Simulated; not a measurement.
**AlRu: response to strain**

Take AlRu in the CsCl type structure (space group Pm-3m, No. 221; a = 2.9545 Å; relaxed with 0.1 eV smearing) as the base. Axes: x, y, z lie along the cube axes.

Strains are applied to the cell and any free atomic positions relax.

The values are results of LDA, without spin-orbit coupling, not measurements.

Candidates:
(a) uniaxial strain ε_zz = −1.00 %
(b) uniaxial strain ε_zz = +2.00 %
(c) uniaxial strain ε_zz = −0.50 %
(d) uniaxial strain ε_zz = −1.50 %

Notes on the quantities. energy relative to the base: free energy F.

**Question.** Order them by energy relative to the base, lowest first.

**Answer.** (c) uniaxial strain ε_zz = −0.50 % (+0.4 meV/atom), (a) uniaxial strain ε_zz = −1.00 % (+1.5 meV/atom), (d) uniaxial strain ε_zz = −1.50 % (+3.3 meV/atom), (b) uniaxial strain ε_zz = +2.00 % (+5.5 meV/atom)

No phonon test of stability was made. The final runs are not spin-polarised.
